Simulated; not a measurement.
**A computed series for Ge2Sb2Te5: response to strain**

Base system: Ge2Sb2Te5 (space group P-3m1, No. 164; a = 4.224 Å, c = 16.872 Å). Axes: x lies along a and z along c of the hexagonal cell.

Strains are applied to the cell and any free atomic positions relax; under biaxial strain the out-of-plane vector relaxes too.

Computed with PBEsol (PAW; 420 eV plane waves; no SOC), earlier PAW set.

Computed cases, in order: biaxial strain −1.81 %, plane normal [001], relaxed out of plane; biaxial strain −1.51 %, plane normal [001], relaxed out of plane; biaxial strain −0.89 %, plane normal [001], relaxed out of plane; the unstrained base; biaxial strain +2.15 %, plane normal [001], relaxed out of plane.

Between which two neighbouring cases does the band gap open or close?

Between biaxial strain −1.51 %, plane normal [001], relaxed out of plane (zero) and biaxial strain −0.89 %, plane normal [001], relaxed out of plane (0.09 eV). The whole series: biaxial strain −1.81 %, plane normal [001], relaxed out of plane: zero; biaxial strain −1.51 %, plane normal [001], relaxed out of plane: zero; biaxial strain −0.89 %, plane normal [001], relaxed out of plane: 0.09 eV; the unstrained base: 0.14 eV; biaxial strain +2.15 %, plane normal [001], relaxed out of plane: 0.15 eV.

A case with no gap was solved on a k-mesh chosen for an insulator, which is coarse for it. With Sb and Te present, leaving out spin-orbit coupling can change the band edges. Stability against distortions was not tested. All final runs are without spin polarisation. The zero or small gap of Ge2Sb2Te5 can change with the level of theory.
